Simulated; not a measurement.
**HgF2, response to strain**

Consider HgF2 in the fluorite structure (space group Fm-3m, No. 225; a = 5.539 Å).

Strains are applied to the cell and any free atomic positions relax.

Calculations: PBEsol, without spin-orbit coupling.

```tsv
change	shortest interatomic distance	pressure	band gap	electron mass
base	2.398 Å	0.01 GPa	0.80 eV	0.27 mₑ (at Γ)
isotropic strain −3.00 %	2.326 Å	11.67 GPa	0.78 eV	0.28 mₑ (at Γ)
isotropic strain −2.00 %	2.350 Å	7.17 GPa	0.79 eV	0.28 mₑ (at Γ)
isotropic strain −1.00 %	2.374 Å	3.31 GPa	0.80 eV	0.27 mₑ (at Γ)
isotropic strain −0.50 %	2.386 Å	1.59 GPa	0.80 eV	0.27 mₑ (at Γ)
isotropic strain +0.50 %	2.410 Å	-1.45 GPa	0.80 eV	0.26 mₑ (at Γ)
isotropic strain +1.00 %	2.422 Å	-2.80 GPa	0.80 eV	0.26 mₑ (at Γ)
isotropic strain +1.50 %	2.434 Å	-4.04 GPa	0.80 eV	0.26 mₑ (at Γ)
isotropic strain +2.00 %	2.446 Å	-5.18 GPa	0.80 eV	0.26 mₑ (at Γ)
isotropic strain +2.50 %	2.458 Å	-6.22 GPa	0.80 eV	0.25 mₑ (at Γ)
```

Spin-orbit coupling, missing from the scalar runs, can matter with Hg. Effective masses come from finite differences of ±0.01 Å⁻¹. Whether these cells are dynamically stable was not tested.
